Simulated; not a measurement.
Input and output of a self-consistent single point for Ca₂AgPd₂ (Immm, lowered to Imm2 by one displaced Ca atom; 5 atoms in the cell) (unnamed code).

Method of the run: PBEsol, default PAW files made with PBE (plane waves; the unnamed code).

The change in words: lattice scaled by 0.98; kpoints.mp_grid.grid: 7 7 7 → 12 12 12; scf.occupations.width: 0.1 eV → 0.05 eV. Reference geometry:
```yaml
crystal:
  lattice:
    - [-2.25061, 2.90195, 4.22935]
    - [2.25061, -2.90195, 4.22935]
    - [2.25061, 2.90195, -4.22935]
  atoms:
    - { symbol: Ca, position: [0.70812, 0.20812, 0.50000] }
    - { symbol: Ca, position: [0.29779, 0.79779, 0.50000] }
    - { symbol: Ag, position: [0.00000, 0.00000, 0.00000] }
    - { symbol: Pd, position: [0.73119, 0.50000, 0.23119] }
    - { symbol: Pd, position: [0.26881, 0.50000, 0.76881] }
```

Reference input (self-consistent single point, DFT, PBEsol, plane waves, default PAW files made with PBE): basis.ecutwfc = 420 eV; kpoints.mp_grid.grid = 7 7 7; hamiltonian.xc = pbesol; hamiltonian.pseudopotentials = {kind: paw} (the program's default PAW files); scf.occupations.method = fermi_dirac; scf.occupations.width = 0.1 eV. This run's input differs from it in these lines:

Unnamed-code input:
```diff
@@ -3,11 +3,11 @@
   lattice:
-    - [-2.250612, 2.901950, 4.229355]
-    - [2.250612, -2.901950, 4.229355]
-    - [2.250612, 2.901950, -4.229355]
+    - [-2.205600, 2.843911, 4.144768]
+    - [2.205600, -2.843911, 4.144768]
+    - [2.205600, 2.843911, -4.144768]
   atoms:
-    - { symbol: Ca, position_ang: [0.000000, 2.901950, 1.760435] }
-    - { symbol: Ca, position_ang: [2.250612, 0.000000, 2.518919] }
+    - { symbol: Ca, position_ang: [0.000000, 2.843911, 1.725227] }
+    - { symbol: Ca, position_ang: [2.205600, 0.000000, 2.468541] }
     - { symbol: Ag, position_ang: [0.000000, 0.000000, 0.000000] }
-    - { symbol: Pd, position_ang: [0.000000, 1.341804, 4.229355] }
-    - { symbol: Pd, position_ang: [2.250612, 1.560146, 0.000000] }
+    - { symbol: Pd, position_ang: [0.000000, 1.314968, 4.144768] }
+    - { symbol: Pd, position_ang: [2.205600, 1.528943, -0.000000] }
 basis:
@@ -16,3 +16,3 @@
   mp_grid:
-    grid: [7, 7, 7]
+    grid: [12, 12, 12]
 hamiltonian:
@@ -24,3 +24,3 @@
     method: fermi_dirac
-    width: 0.1
+    width: 0.05
 output:
```

The program printed (abridged):

```
SCF iter   1: F=—  HF=-24925.890089 eV  |F-HF|=—  |Δ(HF+E_count)|=         —  Δρ=8.05e-3  dr2=7.57e-2  ethr=1.77e-3  ⟨swp⟩=8.5  Hψ=54297  notcnv=0  defer=13
all-band conjugate gradients solve this SCF's bands
preconditioner: auto → Kerker (q_TF=auto, 2.584 Å⁻¹)
SCF iter   2: F=—  HF=-24925.872210 eV  |F-HF|=—  |Δ(HF+E_count)|=   1.79e-2  Δρ=1.98e-3  dr2=3.46e-3  ethr=1.01e-4  ⟨swp⟩=2.0  Hψ=21394  notcnv=0  defer=378
   [... lines left out ...]
SCF iter   5: F=—  HF=-24925.871263 eV  |F-HF|=—  |Δ(HF+E_count)|=   8.82e-6  Δρ=1.27e-4  dr2=3.13e-5  ethr=1.33e-7  ⟨swp⟩=2.0  Hψ=17018  notcnv=0  defer=378
SCF iter   6: F=—  HF=-24925.871259 eV  |F-HF|=—  |Δ(HF+E_count)|=   4.23e-6  Δρ=3.63e-5  dr2=2.40e-6  ethr=4.17e-8  ⟨swp⟩=2.0  Hψ=16806  notcnv=0  defer=378
SCF iter   7: F=—  HF=-24925.871259 eV  |F-HF|=—  |Δ(HF+E_count)|=   3.73e-7  Δρ=8.61e-6  dr2=1.18e-7  ethr=3.20e-9  ⟨swp⟩=2.0  Hψ=16079  notcnv=0  defer=378
SCF iter   8: F=-24925.871259 eV  HF=-24925.871259 eV  |F-HF|=4.95e-9  |Δ(HF+E_count)|=   9.27e-9  Δρ=2.68e-6  dr2=1.04e-8  ethr=1.33e-10  ⟨swp⟩=8.6  Hψ=46517  notcnv=0
SCF 1 converged in 8 iterations: F = -24925.871259 eV  dr2 = 1.04e-8
Free energy (F): -24925.871259 eV
Internal energy: -24925.858326 eV  (E = F + TS)
E sigma→0 (E₀):  -24925.864792 eV
Entropy (-TS):   -0.012932 eV (-2.586 meV/atom)
Fermi energy:    12.674127 eV
--- Forces (eV/Å), atoms counted from 1 ---
  atom   1  Ca    -0.00000000     0.00000000    -0.25920003
  atom   2  Ca     0.00000000    -0.00000000     0.07093608
  atom   3  Ag    -0.00000000     0.00000000     0.03711667
  atom   4  Pd    -0.00000000    -0.02886963     0.07557342
  atom   5  Pd     0.00000000     0.02886963     0.07557342
--- Stress (GPa, compression-positive) ---
        1.889198      -0.000000      -0.000000
       -0.000000       1.561268       0.000000
       -0.000000       0.000000       1.308940
  P = ⅓ Tr σ = 1.5865 GPa (15.865 kbar)
  The stress holds the Pulay correction. Without it, at fixed plane waves, as pw.x and ABINIT print it: P = 1.5656 GPa
```

The run converged in 8 iterations. Against the reference run the free energy drops by 2.1 meV/atom (the narrower smearing and denser mesh shift it as well as the compression), the pressure goes from -2.68 to 1.59 GPa and the largest force goes from 0.193 to 0.259 eV/Å.

The starting cell comes from a database of computed structures (which also holds hypothetical and non-ambient phases and stackings), without a prior relaxation at this level. Its lattice was rescaled by up to half a per cent. One atom was moved a little off its site on purpose. For this run, on top of that: lattice scaled by 0.98. Spin polarisation is off. The unnamed code's pressure includes its estimate of the finite-basis (Pulay) stress.

Cost on one core of a shared machine: roughly 2 min.
